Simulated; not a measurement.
Base system: Au in the fcc (Cu type) structure (space group Fm-3m, No. 225; a = 4.083 Å). Axes: x, y, z lie along the cube axes.

Structures relaxed with plane-wave PAW DFT at the PBEsol level (unnamed code 420 eV), no SOC.

Base:

Simulated powder pattern, Cu Kα1, λ = 1.54056 Å (kinematic, ideal powder, no thermal factors, no anomalous dispersion; the 10 strongest lines at most, above 2 %, up to 2θ = 90°):

| 2θ (°) | I/Imax (%) | hkl |
|---|---|---|
| 38.14 | 100 | (111) |
| 44.33 | 49 | (200) |
| 64.49 | 33 | (220) |
| 77.46 | 40 | (311) |
| 81.60 | 12 | (222) |

The change: uniaxial stress, 8 GPa tension along z; all other stress components relax to zero.

**Question.** How do the reflections move or split?

**Answer.** 
Simulated powder pattern, Cu Kα1, λ = 1.54056 Å (kinematic, ideal powder, no thermal factors, no anomalous dispersion; the 10 strongest lines at most, above 2 %, up to 2θ = 90°):

```json
[
 {"2θ (°)": "38.00", "I/Imax (%)": "100", "hkl": "(111)"},
 {"2θ (°)": "39.48", "I/Imax (%)": "23", "hkl": "(002)"},
 {"2θ (°)": "46.36", "I/Imax (%)": "29", "hkl": "(200)"},
 {"2θ (°)": "62.48", "I/Imax (%)": "24", "hkl": "(202)"},
 {"2θ (°)": "67.64", "I/Imax (%)": "9.5", "hkl": "(220)"},
 {"2θ (°)": "70.63", "I/Imax (%)": "17", "hkl": "(113)"},
 {"2θ (°)": "80.31", "I/Imax (%)": "24", "hkl": "(311)"},
 {"2θ (°)": "81.25", "I/Imax (%)": "12", "hkl": "(222)"},
 {"2θ (°)": "84.99", "I/Imax (%)": "2.7", "hkl": "(004)"}
]
```

The indices refer to the base's conventional cell; one index is shown for lines that coincide. The space group is now I4/mmm (No. 139).

Load acts through the strain it causes; cell and atoms are relaxed under it. Beyond what the load breaks, stability against distortions was not tested.
